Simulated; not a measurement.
## The (115) surface of germanium, 2 pairs of surface atoms bonded, Cl on 5 of 6 dangling bonds, none on a one-bond Ge at depth 0.8 Å (bottom of the slab: built like the top, H on every dangling bond, free)

These are PBE (plane waves to 420 eV, PAW) values and carry that method's errors.

Model: 51-atom slab, 14.4 Å thick at the start with caps and adatoms, 4x3x1 mesh, Fermi-Dirac 0.025 eV, dipole correction, 8 atoms held, the rest relaxed; no symmetry held; spin-polarised, ending with about 1.0 μB a cell; orders that need a larger cell were not tried, no spin-orbit, no U. In PBE it lies 0.01 eV a 1x1 cell over the lowest computed structure of the same composition (2 pairs of surface atoms bonded, Cl on 5 of 6 dangling bonds, none on a paired Ge at depth 1.1 Å).

```json
{
  "gap_of_the_slab_on_its_k_mesh": "0.26 eV",
  "highest_filled_level_below_the_top_vacuum_level": "6.17 eV",
  "energy_released_by_relaxation": "1.39 eV",
  "magnetic_moment_of_the_cell": "1.00 μB",
  "cost": "around 4 core-hours (rough)"
}
```
